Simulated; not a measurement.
An H-capped wurtzite ZnS nanowire along [0001], 12 atoms a period besides the caps, off equilibrium:

```xyz
24
Lattice="17.5000 0.0000 0.0000 0.0000 18.5000 0.0000 0.0000 0.0000 6.3200" Properties=species:S:1:pos:R:3 pbc="T T T"
Zn     6.8250     8.1386     0.0000
S      6.8250     8.1386     2.3763
Zn     6.8250    10.3614     3.1600
S      6.8250    10.3614     5.5363
Zn     8.7500     7.0272     3.1600
S      8.7500     7.0272     5.5363
Zn     8.7500    11.4728     0.0000
S      8.7500    11.4728     2.3763
Zn    10.6750     8.1386     0.0000
S     10.6750     8.1386     2.3763
Zn    10.6750    10.3614     3.1600
S     10.6750    10.3614     5.5363
H      5.5509     7.4030     5.8013
H      5.6897     7.4831     2.8385
H      5.5509    11.0970     2.6413
H      5.6897    11.0169     5.9985
H      8.7500     5.5560     2.6413
H      8.7500     5.7163     5.9985
H      8.7500    12.9440     5.8013
H      8.7500    12.7837     2.8385
H     11.9491     7.4030     5.8013
H     11.8103     7.4831     2.8385
H     11.9491    11.0970     2.6413
H     11.8103    11.0169     5.9985
```

Level of theory: PBE (plane waves to 420 eV, PAW). Mesh 1×1×6. No spin polarisation. It repeats along c; a and b span vacuum. An idealised model, cut from the bulk lattice. Fermi–Dirac width 0.02 eV.

Q: What forces act on the atoms (eV/Å, in the order given)?

A: 
| atom | Fx | Fy | Fz |
|---|---|---|---|
| Zn1 | -1.131 | -0.653 | -0.177 |
| S2 | 0.019 | 0.011 | 0.433 |
| Zn3 | -1.131 | 0.653 | -0.177 |
| S4 | 0.019 | -0.011 | 0.433 |
| Zn5 | 0.000 | -1.306 | -0.177 |
| S6 | 0.000 | 0.022 | 0.433 |
| Zn7 | 0.000 | 1.306 | -0.177 |
| S8 | 0.000 | -0.022 | 0.433 |
| Zn9 | 1.131 | -0.653 | -0.177 |
| S10 | -0.019 | 0.011 | 0.433 |
| Zn11 | 1.131 | 0.653 | -0.177 |
| S12 | -0.019 | -0.011 | 0.433 |
| H13 | -0.161 | -0.093 | -0.040 |
| H14 | 0.763 | 0.440 | -0.216 |
| H15 | -0.161 | 0.093 | -0.040 |
| H16 | 0.763 | -0.440 | -0.216 |
| H17 | 0.000 | -0.186 | -0.040 |
| H18 | 0.000 | 0.880 | -0.216 |
| H19 | 0.000 | 0.186 | -0.040 |
| H20 | 0.000 | -0.880 | -0.216 |
| H21 | 0.161 | -0.093 | -0.040 |
| H22 | -0.763 | 0.440 | -0.216 |
| H23 | 0.161 | 0.093 | -0.040 |
| H24 | -0.763 | -0.440 | -0.216 |
